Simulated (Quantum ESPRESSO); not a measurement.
Worked example: self-consistent single point of a (001) slab of PbTe (cut from a parent of space group no. 225; 8 atoms in the cell) in Quantum ESPRESSO.

Level of theory: PBEsol, GBRV 1.5 ultrasoft (PBESOL) pseudopotentials (plane waves; Quantum ESPRESSO 7.5).

```
CELL_PARAMETERS angstrom
      4.68119     0.00000     0.00000
     -4.68119     4.68119     0.00000
      0.00000     0.00000    19.69000
ATOMIC_POSITIONS crystal
  Pb 0.00000 0.00000 0.41798
  Pb 0.00000 0.50000 0.25394
  Pb 0.00000 0.00000 0.74606
  Pb 0.00000 0.50000 0.58202
  Te 0.00000 0.50000 0.41798
  Te 0.00000 0.00000 0.25394
  Te 0.00000 0.50000 0.74606
  Te 0.00000 0.00000 0.58202
```

Reference input (self-consistent single point, DFT, PBEsol, plane waves, GBRV 1.5 ultrasoft (PBESOL) pseudopotentials): ecutwfc = 40 Ry; ecutrho = 200 Ry; occupations = smearing; smearing = marzari-vanderbilt; degauss = 0.0036749 Ry; mixing_mode = local-TF; potentials = {Pb: pb_pbesol_v1.uspp.F.UPF, Te: te_pbesol_v1.uspp.F.UPF}; K_POINTS = automatic 8 8 1 0 0 0; conv_thr = 1e-11 Ry; mixing_beta = 0.4. This run's input differs from it in these lines:

```diff
@@ -16,3 +16,3 @@
  smearing = 'marzari-vanderbilt'
- degauss = 0.0036749
+ degauss = 0.02205
 /
```

The program printed (abridged):

```
     Self-consistent Calculation

     iteration #  1     ecut=    40.00 Ry     beta= 0.40

     Threshold (ethr) on eigenvalues was too large:
     Diagonalizing with lowered threshold

     negative rho (up, down):  6.363E-02 0.000E+00

     total energy              =    -761.46592480 Ry
     estimated scf accuracy    <       0.20907952 Ry

     iteration #  2     ecut=    40.00 Ry     beta= 0.40

     negative rho (up, down):  5.939E-02 0.000E+00

     total energy              =    -761.41974788 Ry
     estimated scf accuracy    <       0.11063965 Ry

     iteration #  3     ecut=    40.00 Ry     beta= 0.40

     negative rho (up, down):  6.352E-02 0.000E+00

     total energy              =    -761.43947372 Ry
     estimated scf accuracy    <       0.00718858 Ry

   [... 13 blocks of this kind left out ...]

     iteration # 17     ecut=    40.00 Ry     beta= 0.40

     negative rho (up, down):  6.571E-02 0.000E+00

     total energy              =    -761.44024241 Ry
     estimated scf accuracy    <          2.4E-11 Ry

     iteration # 18     ecut=    40.00 Ry     beta= 0.40

     negative rho (up, down):  6.536E-02 0.000E+00
     End of self-consistent calculation

     the Fermi energy is     3.4136 ev

     WARNING: integrated charge=    80.00615500, expected=    80.00000000

!    total energy              =    -761.44024458 Ry
     estimated scf accuracy    <          5.6E-12 Ry
     smearing contrib. (-TS)   =       0.00010509 Ry
     internal energy E=F+TS    =    -761.44034967 Ry

     convergence has been achieved in  18 iterations

     negative rho (up, down):  6.536E-02 0.000E+00

     Forces acting on atoms (cartesian axes, Ry/au):

     atom    1 type  1   force =     0.00000000    0.00000000   -0.01611593
     atom    2 type  1   force =     0.00000000    0.00000000    0.02178784
     atom    3 type  1   force =     0.00000000    0.00000000   -0.02178784
     atom    4 type  1   force =     0.00000000    0.00000000    0.01611593
   [... lines left out ...]
     Total force =     0.044889     Total SCF correction =     0.000045
   [... lines left out ...]

     negative rho (up, down):  6.536E-02 0.000E+00
          total   stress  (Ry/bohr**3)                   (kbar)     P=      -20.84
  -0.00015815   0.00000000   0.00000000          -23.26        0.00        0.00
   0.00000000  -0.00015815  -0.00000000            0.00      -23.26       -0.00
   0.00000000  -0.00000000  -0.00010862            0.00       -0.00      -15.98

   JOB DONE.
```

The run converged in 18 iterations. Against the reference run the free energy rises by 2.6 meV/atom, the largest force stays at 0.560 eV/Å and the gap on the mesh hardly changes (1.137 to 1.136 eV). The full log also holds: “c_bands:  2 eigenvalues not converged”. The full log also holds: “WARNING: integrated charge=    80.00615500, expected=    80.00000000”. So the run with the wider smearing holds about 0.006 electrons too many: the Fermi level it found in the gap doesn't give the right electron count. This surplus charge alone can shift the total energy by as much as the rise seen here, which therefore isn't a clean measure of the smearing's effect.

The starting cell has typed, rounded lattice constants, without a prior relaxation at this level. The slab is cut from that crystal, and its faces are unrelaxed. Its lattice was rescaled in the plane by a random factor within 2.5 % of one. Spin-orbit coupling is off. Spin polarisation is off, though cut faces can carry moments; a gap of a slab can lie between surface states.

Cost on one core of a shared machine: roughly 7 min.
